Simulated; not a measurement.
Here is the system:

End structure of F on the unreconstructed (001) surface of TiAl3 (top plane 2 Al), one in a 1x1 cell, started at the site 'top Al':

```
CELL_PARAMETERS angstrom
      3.84619     0.00000     0.00000
      0.00000     3.84619     0.00000
      0.00000     0.00000    28.00000
ATOMIC_POSITIONS crystal
  Al 0.50000 0.00000 0.34996
  Al 0.00000 0.50000 0.34996
  Al 0.00000 0.00000 0.42513
  Ti 0.50000 0.50000 0.42282
  Al 0.00000 0.50000 0.50001
  Al 0.50000 0.00000 0.50043
  Al 0.50000 0.50000 0.57588
  Ti 0.00000 0.00000 0.57807
  Al 0.50000 0.00000 0.65334
  Al 0.00000 0.50000 0.64413
  F  0.50000 0.00000 0.71366
```

Set-up: 11 atoms, 8.4 Å thick at the start under the adsorbate (thin: gaps and levels are the slab's own); mesh 8x8x1; 0.1 eV smearing; dipole correction on; 4 atoms held, the rest relaxed; held to the start's symmetry, so lower structures may exist; no spin, no spin-orbit, no U, no dispersion correction.

More negative is more strongly bound.

Question: What is the computed adsorption energy against ½ F2(g) (PBE)?

Answer: -3.87 eV

Question: Give the work function of the top face at the level PBE.

Answer: 6.77 eV

Question: What shift of the top vacuum level against the same slab when clean does PBE give?

Answer: 2.53 eV
